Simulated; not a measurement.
Ta2N (P-31m, No. 162; cell taken from a computed entry), treated with PBE (PAW).

Settings: plane-wave cutoff 520 eV, scalar-relativistic PAW data made under PBE.

Computed at the level's own relaxed cell.

Q: Give the computed lattice parameter a and lattice parameter c.

A: 
* **lattice parameter a**: 5.314 Å
* **lattice parameter c**: 4.956 Å

Note: the relaxation could not lower the start's symmetry, so the cell can be a saddle point above a distorted one.

Spin–orbit coupling is not included.

The computed numbers hold no vibrational or temperature effects.

Computing time: very roughly 7 core-minutes.

The program is a first-principles code.
